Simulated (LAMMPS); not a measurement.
Atomistic model of a symmetric tilt boundary about [001] in Pd (fcc), boundary plane (540) of one grain on (5-40) of the other.

Method: classical force field (static), pair style eam, the elements' _u3.eam files (universal-3 set of Foiles, Baskes and Daw) (LAMMPS).

```json
{
  "boundary energy (lowest found)": "0.539 J/m²",
  "excess_volume": "0.13 Å",
  "Σ": "41",
  "rotation_about_the_axis": "77.32 °",
  "disorientation (full cubic symmetry)": "12.68 °",
  "largest_excess_energy_of_an_atom": "0.28 eV",
  "lattice constant at 0 K": "3.890 Å",
  "cost": "around 60 core-seconds (rough)"
}
```

Potential: the _u3.eam files of the LAMMPS distribution; the Cu file's header cites Foiles et al, Phys Rev B, 33, 7983 (1986).

Caution: the lowest energy was reached by 2 of 61 starts, so a lower structure may have been missed.
